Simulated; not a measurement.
Input:

```xyz
3
Lattice="3.9489 0.0000 0.0000 1.9744 3.4198 0.0000 0.0000 0.0000 5.0523" Properties=species:S:1:pos:R:3 pbc="T T T"
Te     1.9744     1.1399     1.3752
Te     3.9489     2.2799     3.6771
Pt     0.0000     0.0000     0.0000
```

No spin polarisation.

Level of theory: PBEsol-D3(BJ), scalar-relativistic without spin-orbit coupling. Settings: 17×17×12 k-points, 0.1 eV Fermi–Dirac smearing.

Question: Estimate the mean in-plane stress (compression positive).

Answer: +2.7 GPa.

Question: Predict the space group.

Answer: P-3m1 (No. 164).

The cells carry an imposed strain or load. Stability against distortions was not tested. The final runs are not spin-polarised. The cell was made from PtTe₂ (space group P-3m1, No. 164; layered) by this change: biaxial strain −1.50 %, plane normal [001], relaxed out of plane.
